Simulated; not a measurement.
TlCl, response to strain

Base system: TlCl in the CsCl type structure (space group Pm-3m, No. 221).

```
TlCl
1.0
    3.90007     0.00000     0.00000
    0.00000     3.90007     0.00000
    0.00000     0.00000     3.90007
Tl Cl
1 1
Direct
  0.00000   0.00000   0.00000
  0.50000   0.50000   0.50000
```

Cartesian axes are those of the cell as printed.

Strains are applied to the cell and any free atomic positions relax; under biaxial strain the out-of-plane vector relaxes too.

Calculations: PBE, no SOC.

Notes on the quantities. energy relative to the base: free energy F.

| biaxial strain, plane normal [001], relaxed out of plane (%) | energy relative to the base (meV/atom) |
|---|---|
| -3 | 7.6 |
| -2.5 | 5.2 |
| -2 | 3.3 |
| -1.5 | 1.9 |
| -1 | 0.8 |
| -0.5 | ? |
| 0 | 0.0 |

Problem. Fit ΔE = Aε² + Bε³ (ε in %) to the rows shown and predict the withheld row.

Solution. Least squares on the printed values gives A = 0.801 and B = -0.014 meV/atom (largest residual 0.1 meV/atom); this predicts 0.2 meV/atom, and the run gives 0.2 meV/atom, in agreement.

No phonon test of stability was made.
